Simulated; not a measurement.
Several settings converged on Cs (Pm, 4 atoms in the cell)

```xyz
4
Lattice="5.5045 0.0000 0.0000 0.0000 9.9524 0.0000 0.0000 0.0000 9.2531" Properties=species:S:1:pos:R:3 pbc="T T T"
Cs     4.0979     6.0410     6.9398
Cs     1.4567     3.9114     2.3133
Cs     4.0479     8.8876     2.3133
Cs     1.4567     1.0648     6.9398
```

Base method: LDA (PW92), default PAW files made with PBE (plane waves).

Base settings: basis.ecutwfc = 30.9 Ry; kpoints.mp_grid.grid = 3 2 2; hamiltonian.xc = lda; hamiltonian.pseudopotentials = {kind: paw} (the program's default PAW files); scf.occupations.method = fermi_dirac; scf.occupations.width = 0.0073 Ry.

The count of work is k-points × plane waves × bands × iterations; it is no time. Core times come from one kind of shared machine, to one figure; runs under 30 s give none.

**The cutoff for other potential files**

Level: DFT, LDA (PW92), plane waves, harder PAW files (source: dft) made with PBE.

In this ladder: hamiltonian.pseudopotentials = {kind: paw, source: dft}.

The second cell is the first with its lattice scaled by 0.98.

The mesh stays at the base's, so the ladder's end is converged at best in this setting alone.

Only quantities that move along the ladder and can be compared are tabulated.

```tsv
basis.ecutwfc	free energy less the last step's (meV/atom)	energy of the compressed cell less the first (meV/atom)	pressure without the Pulay estimate (GPa)	count of work / last
17.3 Ry	2290.17	-28.50	-12.22	0.12
20.9 Ry	574.01	-15.53	-4.63	0.14
26.8 Ry	34.61	-19.21	-0.87	0.21
32.3 Ry	1.07	-19.15	-0.46	0.27
38.2 Ry	0.33	-19.14	-0.44	0.35
45.9 Ry	0.18	-19.14	-0.44	0.52
57.3 Ry	0.05	-19.14	-0.44	0.65
76.4 Ry	0.00	-19.14	-0.44	1.0
```

Coarsest basis.ecutwfc that holds the free energy within 5 meV/atom of the last step, with all finer ones: 32.3 Ry, at 0.27 of the last step's count of work; the step before is off by 35 meV/atom.

Coarsest basis.ecutwfc that holds the energy of the compressed cell less the first within 0.5 meV/atom of the last step, with all finer ones: 26.8 Ry, at 0.21 of the last step's count of work; the step before is off by 3.6 meV/atom.

Coarsest basis.ecutwfc that holds the pressure without the Pulay estimate within 0.2 GPa of the last step, with all finer ones: 32.3 Ry, at 0.27 of the last step's count of work; the step before is off by 0.43 GPa.

The energy difference between the two cells stays within 1 meV/atom of the last step's from 26.8 Ry on, the total only from 38.2 Ry on: much of the error is common to both cells and cancels.

At the lowest cutoff the pressure without the Pulay estimate lies 11.8 GPa under the last step's, the usual sign of Pulay stress in an incomplete plane-wave basis.

**The relaxed cell against the cutoff**

On Cs (Pbcm, 4 atoms in the cell): atoms on their sites.

In this ladder: relax = cell and atoms.

The mesh stays at the base's, so the ladder's end is converged at best in this setting alone.

Only quantities that move along the ladder and can be compared are tabulated.

| basis.ecutwfc | relaxed volume (Å³/atom) | relaxation steps | core time / last (rough) |
|---|---|---|---|
| 15.4 Ry | 95.927 | 16 | 0.2 |
| 18.4 Ry | 96.310 | 15 | 0.2 |
| 21.7 Ry | 96.241 | 16 | 0.2 |
| 26.1 Ry | 96.329 | 13 | 0.3 |
| 30.9 Ry | 95.887 | 12 | 0.3 |
| 37.1 Ry | 95.909 | 12 | 0.5 |
| 46.3 Ry | 95.889 | 12 | 0.6 |
| 61.7 Ry | 95.892 | 12 | 1 |

Coarsest basis.ecutwfc that holds the relaxed volume within 0.096 Å³/atom of the last step, with all finer ones: 30.9 Ry, at about 0.3 of the last step's time; the step before is off by 0.44 Å³/atom.

On the base run: the starting cell comes from a database of computed structures (which also holds hypothetical and non-ambient phases and stackings), without a prior relaxation at this level. Its lattice was rescaled by up to half a per cent. One atom was moved a little off its site on purpose. Without a gap this mesh is coarse (it stands for a supercell whose shortest vector is 17 Å).

Keys are those of the program.
